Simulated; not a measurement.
Take K$_{3}$Sb (space group P6_3/mmc, No. 194) as the base.

```xyz
8
Lattice="6.0148 0.0000 0.0000 -3.0074 5.2090 0.0000 0.0000 0.0000 10.6768" Properties=species:S:1:pos:R:3 pbc="T T T"
Sb     0.0000     3.4726     2.6692
Sb     3.0074     1.7363     8.0076
K      0.0000     0.0000     2.6692
K      0.0000     0.0000     8.0076
K      0.0000     3.4726     6.2107
K      3.0074     1.7363     0.8722
K      0.0000     3.4726     9.8046
K      3.0074     1.7363     4.4662
```

Cartesian axes are those of the cell as printed.

Computed with PBEsol/PAW, no spin-orbit coupling.

Before the change:

| Item | Result |
|---|---|
| Band gap | 0.43 eV |
| Electron mass | 0.091 mₑ along c, 0.13 mₑ across (at Γ) |
| Gap character | indirect, M → Γ |

Now apply this change: tensile biaxial strain of 1.50 % in the plane normal to [001], as in epitaxy on a mismatched substrate; the out-of-plane cell vector and the atoms relax.

Question: How does this affect the band gap, in-plane stress, electron mass, gap character and ratio −ε⊥/ε∥?

Answer: The band gap falls by 0.04 eV (0.43 eV → 0.39 eV); the mean in-plane stress (compression positive) amounts to -0.5 GPa; the electron mass changes from 0.091 mₑ along c, 0.13 mₑ across (at Γ) to 0.083 mₑ out of plane, 0.12 mₑ in plane (at Γ); the gap character goes from indirect, M → Γ to indirect, H → Γ; the ratio −ε⊥/ε∥ comes out as 0.24.

With Sb present, leaving out spin-orbit coupling can change the band edges. Masses are band curvatures over ±0.01 Å⁻¹ around the edge. Whether these cells are dynamically stable was not tested.
